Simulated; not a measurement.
A self-consistent single point of Y (P6_3/mmc, 2 atoms in the cell) with the unnamed code.

Method of the run: LDA (PW92), PAW files made with PBE (plane waves; the unnamed code).

```yaml
crystal:
  lattice:
    - [1.82500, -3.16099, 0.00000]
    - [1.82500, 3.16099, 0.00000]
    - [0.00000, 0.00000, 5.73000]
  atoms:
    - { symbol: Y, position: [0.33333, 0.66667, 0.25000] }
    - { symbol: Y, position: [0.66667, 0.33333, 0.75000] }
```

Reference input (self-consistent single point, DFT, PBE, plane waves, PAW files): basis.ecutwfc = 30.9 Ry; kpoints.mp_grid.grid = 10 10 6; hamiltonian.xc = pbe; hamiltonian.pseudopotentials = {kind: paw} (an earlier, softer set of the program's PAW files); scf.occupations.method = fermi_dirac; scf.occupations.width = 0.0073 Ry. This run's input differs from it in these lines:

Unnamed-code input:
```diff
@@ -13,3 +13,3 @@
 hamiltonian:
-  xc: pbe
+  xc: lda
   pseudopotentials: { paw: { folder: ./paw }, kind: paw }
```

The program printed (abridged):

```
SCF iter   1: F=—  HF=-7491.188030 eV  |F-HF|=—  |Δ(HF+E_count)|=         —  Δρ=1.18e-2  dr2=1.56e-1  ethr=3.10e-3  ⟨swp⟩=4.4  Hψ=3668  notcnv=0
all-band conjugate gradients solve this SCF's bands
preconditioner: auto → Kerker (q_TF=auto, 2.271 Å⁻¹)
SCF iter   2: F=—  HF=-7491.154854 eV  |F-HF|=—  |Δ(HF+E_count)|=   3.32e-2  Δρ=7.69e-3  dr2=6.42e-2  ethr=7.08e-4  ⟨swp⟩=1.1  Hψ=1297  notcnv=0
SCF iter   3: F=—  HF=-7491.133140 eV  |F-HF|=—  |Δ(HF+E_count)|=   2.17e-2  Δρ=9.45e-4  dr2=6.12e-4  ethr=2.92e-4  ⟨swp⟩=3.0  Hψ=1622  notcnv=0
SCF iter   4: F=—  HF=-7491.133156 eV  |F-HF|=—  |Δ(HF+E_count)|=   1.63e-5  Δρ=1.86e-4  dr2=2.07e-5  ethr=2.78e-6  ⟨swp⟩=1.8  Hψ=956  notcnv=0
SCF iter   5: F=—  HF=-7491.133154 eV  |F-HF|=—  |Δ(HF+E_count)|=   1.71e-6  Δρ=3.73e-5  dr2=7.26e-7  ethr=9.43e-8  ⟨swp⟩=2.2  Hψ=1449  notcnv=0
SCF iter   6: F=-7491.133155 eV  HF=-7491.133155 eV  |F-HF|=3.65e-9  |Δ(HF+E_count)|=   1.70e-7  Δρ=6.92e-6  dr2=2.06e-8  ethr=4.55e-10  ⟨swp⟩=5.0  Hψ=3649  notcnv=0
SCF 1 converged in 6 iterations: F = -7491.133155 eV  dr2 = 2.06e-8
Free energy (F): -7491.133155 eV
Internal energy: -7491.012465 eV  (E = F + TS)
E sigma→0 (E₀):  -7491.072810 eV
Entropy (-TS):   -0.120689 eV (-60.345 meV/atom)
Fermi energy:    9.054395 eV
--- Forces (eV/Å), atoms counted from 1 ---
  atom   1  Y     -0.00000000     0.00000000     0.00000000
  atom   2  Y     -0.00000000     0.00000000     0.00000000
--- Stress (GPa, compression-positive) ---
       -3.627359       0.000000       0.000000
        0.000000      -3.627359       0.000000
        0.000000       0.000000      -4.067658
  P = ⅓ Tr σ = -3.7741 GPa (-37.741 kbar)
  The stress holds the Pulay correction. Without it, at fixed plane waves, as pw.x and ABINIT print it: P = -3.7779 GPa
```

The run converged in 6 iterations. Against the reference run the pressure goes from -0.15 to -3.77 GPa.

The starting cell has typed, rounded lattice constants, without a prior relaxation at this level. With a pressure of about -4 GPa the cell is away from its equilibrium volume at this level. The unnamed code's pressure includes its estimate of the finite-basis (Pulay) stress.
